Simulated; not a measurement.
Take AlAs in the zinc blende structure (space group F-43m, No. 216) as the base.

```yaml
crystal:
  lattice:
    - [0.00000, 2.86406, 2.86406]
    - [2.86406, 0.00000, 2.86406]
    - [2.86406, 2.86406, 0.00000]
  atoms:
    - { symbol: As, position: [0.75000, 0.75000, 0.75000] }
    - { symbol: Al, position: [0.00000, 0.00000, 0.00000] }
```

The other end (x = 1) is GaAs in the zinc blende structure (space group F-43m, No. 216): 23.71 Å³/atom, gap 0.16 eV.

All numbers come from PBE, no spin-orbit coupling, earlier PAW set.

Before the change:

* **Valence-band top at Γ**: 0.00, 0.00, 0.00 eV

It is then changed as follows: Ga replaces 75.0 % of the Al, ordered in a cell of 8 atoms (starting symmetry Pmm2) and fully relaxed.

Starting cell:

```
CELL_PARAMETERS angstrom
      0.00000    -2.87079    -2.87079
     -5.74159     0.00000     0.00000
      0.00000     5.74159    -5.74159
ATOMIC_POSITIONS crystal
  As 0.50000 0.25000 0.00000
  As 0.00000 0.75000 0.75000
  As 0.50000 0.25000 0.50000
  As 0.00000 0.75000 0.25000
  Ga 0.00000 0.00000 0.00000
  Ga 0.50000 0.50000 0.75000
  Al 0.00000 0.00000 0.50000
  Ga 0.50000 0.50000 0.25000
```

Problem. What happens to the valence-band top at Γ?

Solution. The valence-band top at Γ (three highest levels, from the VBM) changes from 0.00, 0.00, 0.00 eV to 0.00, 0.00, -0.01 eV.

Problem. Estimate the effect on the deviation of the volume from the linear.

Solution. The deviation of the volume from the linear (Vegard-type) interpolation amounts to 0.0 %.

These are small ordered cells, not random alloys; other orderings at the same x differ. Whether these cells are dynamically stable was not tested. The zero or small gap of GaAs can change with the level of theory.
